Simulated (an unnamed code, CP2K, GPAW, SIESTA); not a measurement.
## BaZrO₃ (Pm-3m, 5 atoms in the cell) computed with different codes at matched settings

Band-structure calculation.

```xyz
5
Lattice="4.2124 0.0000 0.0000 0.0000 4.2124 0.0000 0.0000 0.0000 4.2124" Properties=species:S:1:pos:R:3 pbc="T T T"
Ba     0.0000     0.0000     0.0000
Zr     2.1062     2.1062     2.1062
O      2.1062     0.0000     2.1062
O      0.0000     2.1062     2.1062
O      2.1062     2.1062     0.0000
```

Shared settings, as the unnamed code writes them: kpoints.mp_grid.grid = 8 8 8; scf.occupations.method = fermi_dirac; scf.occupations.width = 0.05 eV. Potentials and cutoffs stand in the table.

```tsv
code	model	gap along the path (eV)	smallest direct gap (eV)	cutoff
GPAW	PBEsol, GPAW PAW datasets PBEsol (made by gpaw-setup)	3.08	3.32	950 eV
unnamed code	PBEsol, PAW files made with PBE	3.13	3.34	default
SIESTA	GGA PBEsol, numerical atomic orbitals DZP, PseudoDojo PBEsol standard norm-conserving potentials (rewritten from UPF to PSML)	3.05	3.21	grid 300 Ry
CP2K	PBEsol, GPW, DZVP-MOLOPT-SR-GTH basis, GTH-PBE potentials (GTH_POTENTIALS)	2.99	3.29	grid 500 Ry
```

The spread over the programs that give each value: gap along the path within 0.14 eV; smallest direct gap within 0.13 eV.

SIESTA and CP2K use small atom-centred bases, whose incompleteness enters pressures, forces and empty levels differently from a plane-wave cutoff.

The starting cell comes from a database of computed structures (which also holds hypothetical and non-ambient phases and stackings), without a prior relaxation at this level.

Left out of this page: Quantum ESPRESSO, Elk and FLEUR (not drawn, or without a comparable value).

Keys are those of the unnamed code.
